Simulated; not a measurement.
Consider this model of amorphous indium oxide (In$_{42}$O$_{63}$).

```
In2O3
1.0
   11.49971    -0.14459    -0.17397
   -0.14459    11.35232     0.18918
   -0.17397     0.18918    11.85042
In O
42 63
Cartesian
  3.90414   1.02802  10.29073
  1.72464   4.03961  10.08517
  7.49034   0.18962   8.90216
  6.91488  10.53912   3.78291
  1.69949   2.91469   4.30449
  5.94593   5.63359   5.77395
 10.33720   4.24385   4.91949
  0.55673   8.62981   5.16693
  4.28188   8.48046   5.13534
  9.00188   5.57523   7.55074
  2.95262   5.89393   3.50402
  2.25545   7.09060  11.48660
  3.47675   3.46080   7.23121
 10.20701   0.18018   1.47328
  5.25386   0.19017   6.44790
  0.08529   8.50537   1.50595
  7.73966   2.25522   5.56829
  1.79433   1.37711   1.22505
  6.59342   3.35063   9.04329
  5.28318   9.12549  10.34262
  5.72337   6.95949   2.14525
  0.14136   4.57017   1.50003
  4.90138   2.81476   3.64831
  7.80688   4.09448   2.72538
 10.37029   6.09084  10.64404
  6.94957   1.15917   0.46483
  1.90695  11.19590   7.33914
  6.73638   8.51616   7.30707
  4.50264   6.20427   8.81582
  3.49482   9.50347   1.37169
  0.66029  10.67150  10.55501
 10.65162   0.66095   4.51127
 10.39466   1.94968   7.60205
  7.86713   9.04250   0.94803
 10.26402   2.45548  10.84028
  8.71143   8.64731   9.87005
  4.62345   3.80950   0.47975
  9.06450   7.54613   4.21841
  0.87679   6.59940   7.88822
 10.44642   9.53929   7.52827
  7.05719   6.08359  11.06388
  2.69299  11.01389   4.09188
 10.92962   5.73176   6.36279
 10.67708   9.36346   9.65758
 -0.11754   3.26403   9.28060
  3.40546  10.25560   6.03758
  6.80202  10.75333   1.70854
  6.86253   5.35092   1.35031
  2.36349   7.57447   4.67418
  5.61182  10.35119   8.43023
  1.87399  10.66072   2.15859
  4.36918   9.81238   3.35229
  6.50668   3.93984   4.59603
  8.34455   9.72918   8.04496
  5.51727   4.71932  10.50998
  7.44939   8.30362   3.00254
  3.07289   1.68490   3.30083
  7.36094  10.08357  10.75286
  6.23015   7.80643   0.27767
  5.37858   4.52675   7.58602
  2.60653   5.29662   8.07193
  2.90289   5.11502  11.46095
  0.98520   4.71528   3.39529
  0.96471   3.12492   0.23352
  0.81279   6.12956   9.95057
 10.00269   8.80815   5.60663
  9.06742   3.64452   6.65790
  9.01452   1.52015   0.42047
  9.03322   2.77735   3.81510
  8.07395   4.80740   9.38301
 11.05803   7.87828   3.25065
  7.73434   6.75550   6.21982
  9.06756  11.03061   3.49979
  0.90888   8.63882   7.30970
  6.10883   1.07451   4.58006
  9.82857   7.02557   8.78268
  3.55703   7.32225   1.63924
  8.76458   7.29475  11.49882
  6.08881   1.58802  10.29528
 10.01054   4.23526  -0.01654
  3.36873   4.01009   5.12397
  9.19235   5.52879   3.65054
  4.06471   4.41575   2.44807
  0.11091   2.66497   5.61041
  0.42531   6.53488   0.72628
  6.19682   2.67718   1.75062
  0.16261   1.54197   2.77989
  9.03232   1.57724   9.23474
  3.67350   7.72471   9.99791
  9.28756   0.86326   6.11300
  0.08579   0.22743   7.79604
  6.17335   9.70124   5.59999
  1.47015   9.11504  11.92663
  0.83673  10.87183   5.22415
  6.50445   7.52416   9.30919
  9.91795   9.55516   0.91880
  4.31049  10.55796  11.57772
  0.05084   0.75847  11.71866
  4.95790   7.29684   6.86868
  5.01391   6.65421   4.11399
  6.62121   1.72064   7.44751
  3.43314   1.42749   6.59177
  3.24652   2.78865   9.24332
  2.36989  11.12370   9.44964
  3.66964   1.83188   0.27059
```

Methods: PBE, scalar-relativistic without spin-orbit coupling; r2SCAN, scalar-relativistic without spin-orbit coupling. Neutral PBE cell, which sets geometry, pressure and energy: sampling: a 2×2×2 Γ-centred mesh; Fermi-Dirac width 0.02 eV; no spin polarisation.

It comes from a melt-quench run on a machine-learned potential (CHGNet), relaxed afterwards by DFT. O atoms were pushed apart under 1.9 Å during the dynamics, to hinder bonds among them. The hot cell started wider than the set density and was brought back towards it in steps. It is the lowest in DFT energy of 4 quenches. It is a model cell: composition and starting density were chosen by hand, and all elements were melted together. No dispersion term was used. The quench was far faster than any real one, so the model tends to hold more defects than a real film. One small periodic cell is one sample of the glass; other quenches scatter about these values. The volume was held where the preparation left it and the shape relaxed.

Question: Give the pressure, the energy against reference phases and the spacing of the highest filled and lowest empty levels.

Answer: 
- Pressure on a 2×2×2 Γ-centred mesh = -2.85 GPa
- Largest force and stress component on that mesh (the relaxation ran on the zone centre alone) = 0.08 eV/Å and 2.9 GPa
- Energy relative to bixbyite In2O3 (lowest mix at this level among the phases computed, not always the ambient ones) = 0.163 eV/atom
- Level gap on a 2×2×2 Γ-centred mesh (PBE) = 0.31 eV
- Level gap at the zone centre (PBE) = 0.29 eV
- Level gap at the zone centre (r2SCAN) = 0.73 eV
- Distance between the nearest levels spread over more than a fifth of the atoms or a third of the atoms of their main element (six at least) (PBE, zone centre) = 0.54 eV

Question: At PBE and the zone centre, how localised are the states just below and above the Fermi level (participation number: the atoms over which a state spreads)?

Answer: The highest filled state is spread over 6.0 atoms' worth, largest on O62, with weights by element (charge in smoothed Voronoi cells) O 0.95, In 0.05. The lowest empty state is spread over 95.1 atoms' worth, largest on O69, with weights by element (charge in smoothed Voronoi cells) O 0.58, In 0.42.

At PBE the levels at the filled edge of the gap are localised (band-tail or defect states). The spacing is well above the smearing width of 0.02 eV, but it is the value of this one cell, and other quenches can differ.

Bonds are counted up to In-In 3.12 Å, In-O 2.64 Å, O-O 1.58 Å. Two cations that share two anions don't count as bonded, nor two that share one unless they lie closer than In-In 3.04 Å.
